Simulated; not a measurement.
The structure below was relaxed with PBE (PAW; 420 eV plane waves; no spin-orbit coupling).

```yaml
crystal:
  lattice:
    - [-3.14381, 3.14381, 1.68347]
    - [3.14381, -3.14381, 1.68347]
    - [3.14381, 3.14381, -1.68347]
  atoms:
    - { symbol: Pb, position: [0.75000, 0.25000, 0.50000] }
    - { symbol: Pb, position: [0.00000, 0.00000, 0.00000] }
```

Task: Find the space group and the Wyckoff positions.

Result: Space group I4₁/amd, origin choice 1 (No. 141); a = 6.288 Å, b = 6.288 Å, c = 3.367 Å, α = 90.00°, β = 90.00°, γ = 90.00°

| atom | site | symmetry | x | y | z |
|---|---|---|---|---|---|
| Pb | 4a | -4m2 | 0.0000 | 0.0000 | 0.0000 |

Task: Describe the coordination.

Result: The crystal has 4 atoms in its conventional cell. Cell: a = b = 6.288 Å, c = 3.367 Å, α = β = γ = 90.00°. Pb has 6 Pb at 3.255–3.367 Å. (Neighbours: up to the widest gap in distance over summed covalent radii, below 1.35, at either atom.)

This is a hypothetical phase, lead put in the structure of β-tin: it was relaxed in the symmetry of its start and not tested for stability. Lead itself is face-centred cubic at ambient conditions.
